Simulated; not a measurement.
## PbTiO3: alloy series

Base system: PbTiO3 (space group P4mm, No. 99).

PbTiO3 has the tetragonal space group P4mm (No. 99), Pearson symbol tP5. Lattice parameters: a = b = 3.8604 Å, c = 4.2601 Å, α = β = γ = 90.00°. Ti on 1b is surrounded by 1 O at 1.762 Å and 4 O at 1.967 Å and 1 O at 2.499 Å. Pb on 1a is surrounded by 4 O at 2.496 Å and 4 O at 2.783 Å. O1 on 1b is surrounded by 1 Ti at 1.762 Å and 1 Ti at 2.499 Å and 4 Pb at 2.783 Å. O2 on 2c is surrounded by 2 Ti at 1.967 Å and 2 Pb at 2.496 Å. (Neighbours: up to the widest gap in distance over summed covalent radii, below 1.35, at either atom; cation-cation and far metal-metal contacts left out.)

The other end (x = 1) is TiTlO$_{3}$ (space group P4mm, No. 99; a hypothetical phase, not in the database extracts checked): 12.22 Å³/atom, gap zero; this end may not be an ambient phase.

Tl replaces a fraction x of Pb; each row is one arrangement (x, atoms in the cell, starting space group or random), fully relaxed.

Computed with plane-wave PAW DFT at the PBEsol level (unnamed code 420 eV), no SOC.

Notes on the quantities. mixing energy: to 0.01 eV only: unlike meshes or grids; against an end that may be hypothetical; deviation of the volume from the linear: Vegard-type) interpolation.

| variant | shortest interatomic distance | mixing energy | deviation of the volume from the linear |
|---|---|---|---|
| base | 3.329 bohr | – | – |
| x(Tl) = 0.5, 10 atoms, P4mm (arrangement A) | 3.337 bohr | 0.00 eV/atom | +3.6 % |
| x(Tl) = 0.5, 10 atoms, P4mm (arrangement B) | 3.325 bohr | +0.01 eV/atom | +3.3 % |
| x(Tl) = 0.5, 10 atoms, Amm2 | 3.375 bohr | +0.01 eV/atom | -0.2 % |

The volume depends on the ordering: both P4mm arrangements expand well past the linear value, while the Amm2 one stays close to it.

 

These are small ordered cells, not random alloys; other orderings at the same x differ. With Pb present, leaving out spin-orbit coupling can change the band edges. No phonon test of stability was made. No Hubbard U is applied, and correlation can decide whether such a compound is a metal. All final runs are without spin polarisation. An odd electron count without spin: Ti2TlPbO6 and TiTlO3.
